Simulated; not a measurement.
Data:

End structure of a constructed model of the (0001) surface of 4H silicon carbide, Si-terminated, (√3x√3)R30° B adatom at H3 (bottom of the slab: 3 H on 3 bottom sites):

```xyz
28
Lattice="4.6411 2.6796 0.0000 -4.6411 2.6796 0.0000 0.0000 0.0000 26.5000" Properties=species:S:1:pos:R:3 pbc="T T T"
C      0.0000     0.0000     9.1969
C     -1.5470     2.6796     9.1969
C      1.5470     2.6796     9.1969
Si    -1.5470     0.8932     9.8310
Si     1.5470     0.8932     9.8310
Si     0.0000     3.5727     9.8310
C     -1.5470     0.8932    11.7252
C      1.5470     0.8932    11.7319
C      0.0000     3.5727    11.7319
Si    -0.0031     0.0018    12.3619
Si    -1.5470     2.6760    12.3619
Si     1.5501     2.6813    12.3619
C     -0.0090     0.0052    14.2584
C     -1.5470     2.6692    14.2584
C      1.5561     2.6848    14.2584
Si    -3.1087     1.7948    14.8936
Si     0.0146     1.7948    14.8936
Si     3.0941     1.7695    14.8936
C     -3.1332     1.8089    16.8001
C      0.0391     1.8089    16.8001
C      3.0941     1.7412    16.8001
Si    -0.0592     0.0342    17.4787
Si    -1.5470     2.6112    17.4787
Si     1.6063     2.7138    17.4787
H      0.0011    -0.0007     8.0939
H     -1.5470     2.6809     8.0939
H      1.5459     2.6789     8.0939
B     -1.5470     0.8932    18.7530
```

Model: 28-atom slab, 10.4 Å thick at the start with caps and adatoms (thin: gaps and levels are the slab's own), 6x6x1 mesh, Fermi-Dirac 0.025 eV, dipole correction, 6 atoms held, the rest relaxed; symmetry of the start imposed; no spin, no spin-orbit, no U. In PBE it lies 0.56 eV a 1x1 cell over the lowest computed structure of the same composition ((√3x√3)R30° B adatom at T4).

Task: Estimate the gap of the slab on its k-mesh that PBE returns for this input.

Result: 1.21 eV

Task: Estimate the highest filled level below the top vacuum level that PBE returns for this input.

Result: 5.50 eV
